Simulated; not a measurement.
**Element substitutions in W**

Consider W in the bcc (W type) structure (space group Im-3m, No. 229; a = 3.1545 Å).

Each row replaces one element on all its sites; cell and atoms are relaxed.

Levels (PAW, earlier PAW set): PBEsol (420 eV, no spin-orbit coupling); r2SCAN (500 eV, without spin-orbit coupling); PBEsol+SOC (420 eV, with spin-orbit coupling).

Pressures by level, all at the geometries relaxed with PBEsol:

```json
[
 {"case": "base", "PBEsol": "0.0 GPa", "r2SCAN": "4.8 GPa", "PBEsol+SOC": "0.5 GPa"},
 {"case": "W → S", "PBEsol": "0.0 GPa", "r2SCAN": "6.3 GPa", "PBEsol+SOC": "0.0 GPa"},
 {"case": "W → Sb", "PBEsol": "0.0 GPa", "r2SCAN": "2.7 GPa", "PBEsol+SOC": "0.1 GPa"}
]
```

Single points use the geometry relaxed with PBEsol. Their cutoffs differ, which shifts pressures a little. Differences between runs with and without spin-orbit coupling are approximate. Whether these cells are dynamically stable was not tested. As relaxed here, S is a hypothetical phase, not in the database extracts checked. For Sb in this form, whether it has been made was not checked. The runs without spin-orbit coupling are not spin-polarised. This is not the structure that Sb has at room temperature and ambient pressure.
